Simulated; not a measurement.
Step 2 of the relaxation of Li interstitial in monoclinic HfO2, charge +1: positions (Å) and forces (eV/Å). The numbers are results of PBE, PAW (plane waves to 420 eV), not measurements. 2×2×2 shifted k-points, no spin polarisation. The relaxation began from host sites, with small random moves. Other starts of this defect can end lower.

```
97
Lattice="10.3230 0.0000 0.0034 0.0000 10.4240 0.0000 -1.8001 0.0000 10.5525" Properties=species:S:1:pos:R:3:forces:R:3 pbc="T T T"
Hf     1.3662     0.2432     0.9062   -0.5955   -0.2067    1.0719
Hf     0.8267     2.4517     3.7303   -0.4827   -0.6784    0.1542
Hf     3.4989     2.8430     1.5518    0.1244   -0.0604    0.0223
Hf     3.0391     4.9850     4.1913    0.0860    0.1525   -0.0497
O     -0.4105     0.8395     4.4393   -0.2909    0.4239    0.4767
O      0.0163     1.6271     1.8720    0.0654    0.1873   -0.1952
O      1.4553     3.8841     5.1749   -0.0802    0.1016   -0.1938
O      1.9112     3.9740     2.5062   -0.1325   -0.2387    0.3045
O      2.3014     1.2839     2.7304    0.9206    0.0182   -0.1125
O      2.9164     1.3860     0.0659   -0.2542   -0.1711   -0.0478
O      4.2364     3.4951     3.4450   -0.0246   -0.0478   -0.0218
O      4.6816     4.3255     0.7963    0.0628   -0.0676    0.0938
Hf     0.2984     0.2230     6.4145    0.2697   -0.0416   -0.8546
Hf    -0.0892     2.4128     8.9936    0.0152    0.2547   -0.2679
Hf     2.5778     2.8290     6.8279   -0.0108   -0.1060   -0.3003
Hf     2.1310     4.9902     9.4572    0.0971    0.1069    0.0754
O     -1.3060     0.9236     9.6793    0.3236   -0.0789    0.2342
O     -0.8749     1.7309     7.1020    0.0461    0.0935   -0.0412
O      0.5417     3.8738    10.4435   -0.0893    0.0566   -0.0929
O      1.0046     3.9625     7.7830   -0.1644   -0.1626    0.1984
O      1.4864     1.2717     8.0299   -0.1117   -0.0513   -0.1461
O      1.8733     1.3420     5.3671    0.3457    0.2715    0.3996
O      3.3318     3.5039     8.7143   -0.0613    0.0156    0.0587
O      3.7804     4.3169     6.0812    0.0741    0.0007    0.0067
Hf     1.2293     5.4309     1.0925   -0.1961    0.5777    0.1612
Hf     0.7995     7.5610     3.7675   -0.5500    0.5871   -0.4424
Hf     3.4867     8.0268     1.5559   -0.5014    0.1099   -0.0989
Hf     3.0110    10.1951     4.2054   -0.1826    0.4378   -0.5285
O     -0.4348     6.1319     4.4742   -0.0108   -0.3165    0.1833
O      0.0077     6.9780     1.8627    0.4047   -0.6190   -0.2921
O      1.4190     9.1162     5.1443    0.1110   -0.5222    0.0502
O      1.8281     9.2260     2.4831    0.2910   -0.2211    0.2629
O      2.3400     6.4853     2.7593    0.2305    0.0014    0.1913
O      2.8109     6.5507     0.1332    0.1021   -0.0601   -0.0976
O      4.2106     8.7040     3.4411   -0.1276   -0.0229   -0.0607
O      4.6583     9.5205     0.7860    0.1261    0.0465    0.0562
Hf     0.3335     5.4380     6.3764   -0.0735    0.1112   -0.0813
Hf    -0.1053     7.5684     9.0036   -0.0925    0.1847    0.0607
Hf     2.5766     8.0312     6.8180   -0.0013    0.1650   -0.0012
Hf     2.1564    10.2056     9.4186    0.2438   -0.2026   -0.1214
O     -1.3262     6.1090     9.7632   -0.0527   -0.0881   -0.0720
O     -0.8675     6.9336     7.1010    0.1303   -0.1947    0.2302
O      0.5798     9.0586    10.4064   -0.1422    0.4207   -0.0947
O      0.9827     9.1447     7.7867    0.1360    0.1532    0.0273
O      1.4799     6.4744     8.0335   -0.0563   -0.0092    0.0721
O      1.9261     6.5480     5.4143    0.0233    0.0748   -0.1748
O      3.3371     8.7080     8.7083    0.0337    0.0141   -0.0039
O      3.7704     9.5255     6.0726   -0.0173    0.0209    0.1033
Hf     6.3630     0.1915     1.0960    0.7559    0.3945    0.2699
Hf     5.9549     2.3718     3.7494    0.0147   -0.0655   -0.2838
Hf     8.6437     2.7994     1.5399    0.0635   -0.2725    0.2318
Hf     8.1711     4.9598     4.1823    0.1477    0.5614   -0.0840
O      4.7429     0.8915     4.4932   -0.0656   -0.0236   -0.0439
O      5.2143     1.6980     1.8450   -0.2943    0.1978    0.0896
O      6.5874     3.8669     5.1524    0.1092    0.0383    0.1161
O      7.0526     3.9188     2.5159   -0.0294    0.1211    0.0231
O      7.5632     1.2182     2.7742   -0.3320    0.2292    0.3160
O      7.9928     1.3259     0.1540   -0.0961    0.1926   -0.2750
O      9.3866     3.5025     3.4507    0.2355   -0.1673   -0.0621
O      9.8470     4.3159     0.8198   -0.1486   -0.1899   -0.0656
Hf     5.4813     0.2370     6.3998   -0.2156   -0.1563    0.2135
Hf     5.0513     2.3971     9.0245    0.1073   -0.2501    0.1652
Hf     7.7283     2.8509     6.8256    0.0715   -0.1369    0.1361
Hf     7.2889     4.9666     9.4655    0.0573    0.2025    0.0245
O      3.8767     0.8862     9.7562   -0.2706   -0.1337   -0.1215
O      4.2870     1.7132     7.1370   -0.0329   -0.0359   -0.0972
O      5.6934     3.8800    10.4345    0.1258   -0.0701    0.0402
O      6.1420     3.9547     7.8019    0.1138   -0.1153   -0.0088
O      6.6352     1.2734     8.0567   -0.0468    0.0073   -0.0507
O      7.0528     1.3584     5.4393    0.1573   -0.3191   -0.2148
O      8.4959     3.4963     8.7232   -0.0579    0.1407   -0.0366
O      8.9344     4.3355     6.0890   -0.0752   -0.0935   -0.0597
Hf     6.4123     5.4240     1.0987   -0.0549   -0.1013    0.0946
Hf     5.9306     7.5825     3.7287    0.2467   -0.1338    0.1459
Hf     8.6149     8.0199     1.5133    0.5874    0.7295    0.6163
Hf     8.0583    10.1659     4.2703    0.2360    0.2177   -0.1724
O      4.7464     6.0947     4.4829   -0.0866    0.0344   -0.0594
O      5.1861     6.9075     1.8312    0.0523    0.0929    0.1361
O      6.5474     9.0402     5.1922    0.0156    0.2583    0.0641
O      7.0482     9.1532     2.5484   -0.3661   -0.2778   -0.1430
O      7.5555     6.4862     2.7662   -0.2614   -0.1694   -0.1469
O      7.9840     6.5492     0.1256   -0.0234    0.0519   -0.0300
O      9.3794     8.7819     3.4450    0.0468   -0.1434   -0.0038
O      9.8844     9.6006     0.8350   -0.3655   -0.4204   -0.2046
Hf     5.4969     5.4341     6.3868   -0.0322    0.0796   -0.0921
Hf     5.0512     7.5903     9.0228   -0.0929    0.0198   -0.0803
Hf     7.7175     8.0068     6.8540    0.1245    0.1775   -0.2704
Hf     7.2889    10.1922     9.4447   -0.0198    0.2978    0.3557
O      3.8493     6.1072     9.7631   -0.0527   -0.0086   -0.0255
O      4.3004     6.9219     7.1295   -0.0279    0.0018   -0.0694
O      5.7221     9.1104    10.4238   -0.1043   -0.4892    0.1520
O      6.1485     9.1614     7.8023    0.0218   -0.0274    0.1115
O      6.6276     6.4618     8.0616    0.1132    0.1352   -0.1389
O      7.0828     6.5562     5.3953   -0.0987   -0.2065    0.1351
O      8.5044     8.7096     8.7270   -0.0675   -0.0511    0.1142
O      8.9375     9.5074     6.1060   -0.4810    0.0013   -0.0046
Li    -0.1245    -0.0529     2.9538    0.4357   -0.5463   -0.8098
```

The cell's energy here lies 0.50 eV above the relaxed end, reached after 8 steps.
